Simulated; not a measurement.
Functionals compared on the clean (0001) surface of hcp Zr in a 2x2 cell, in the program (plane waves, PAW). The structure was relaxed with PBE; the other rows are single points on it. Cutoff 420 eV (500 eV for r2SCAN).

Set-up: 16 atoms, 7.6 Å thick at the start (thin: gaps and levels are the slab's own); mesh 5x5x1; 0.1 eV smearing; dipole correction on; 8 atoms held, the rest relaxed; symmetry of the start imposed; no spin, no spin-orbit, no U. These notes are the PBE run's.

| functional | work function of the top face (eV) | rough cost of the single point |
|---|---|---|
| PBE | 4.16 | – |
| RPBE | [?] | roughly 60 core-seconds |
| r2SCAN | 4.24 | very roughly 110 core-seconds |

Question: Fill in the missing entries.

Answer: 
- RPBE, work function of the top face (eV): 4.04

The program is an electronic-structure code.
